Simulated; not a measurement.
Reference: AlP (F-43m), r2SCAN, rigid bands (plane waves, PAW, scalar-relativistic); geometry: cell and atoms relaxed with PBEsol.

```yaml
crystal:
  lattice:
    - [0.00000, 2.73533, 2.73533]
    - [2.73533, 0.00000, 2.73533]
    - [2.73533, 2.73533, 0.00000]
  atoms:
    - { symbol: Al, position: [0.00000, 0.00000, 0.00000] }
    - { symbol: P, position: [0.75000, 0.75000, 0.75000] }
```

The band gap comes out as 1.92 eV and the electron conductivity mass is 0.34 mₑ. The Seebeck coefficient, n-type 1e19 cm⁻³ is -263 μV/K.

Problem. Swap P for As, keeping the structure type. How do these values move?

Solution. AlAs (F-43m): volume per atom 20.5 to 22.8 Å³; band gap falls (1.92 eV to 1.81 eV); electron conductivity mass stays about the same (0.34 mₑ to 0.33 mₑ); Seebeck coefficient, n-type 1e19 cm⁻³ stays about the same (-263 μV/K to -264 μV/K).

Moves up to 5 % count as about the same. Masses are for dilute carriers at 300 K, harmonic means over directions unless an axis is named. Seebeck coefficients are for the stated density at 300 K, with one relaxation time for all states and whether or not that doping can be reached. Spin-orbit coupling is left out.
